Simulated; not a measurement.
**Slip systems of Hf (hcp)**

These are PBE (plane waves to 420 eV, PAW) values and carry that method's errors.

Tilted periodic cells with one fault, atoms relaxed along the normal alone, height of the stack held; peaks read from 12 or 18 points a line.

Spin-orbit coupling is left out.

```tsv
plane, cut and direction	highest fault energy (J/m²)
prismatic {10-10}, gap 1.85 Å, along 1/3<11-20>	0.38
pyramidal I {10-11}, gap 0.41 Å, along 1/3<11-20>	0.68
prismatic {10-10}, gap 0.92 Å, along 1/3<11-20>	(withheld)
pyramidal I {10-11}, gap 2.03 Å, along 1/3<11-20>	(withheld)
```

Problem. Some entries are withheld; supply them.

Solution. 
- prismatic {10-10}, gap 0.92 Å, along 1/3<11-20>, highest fault energy (J/m²): 1.42
- pyramidal I {10-11}, gap 2.03 Å, along 1/3<11-20>, highest fault energy (J/m²): 0.87
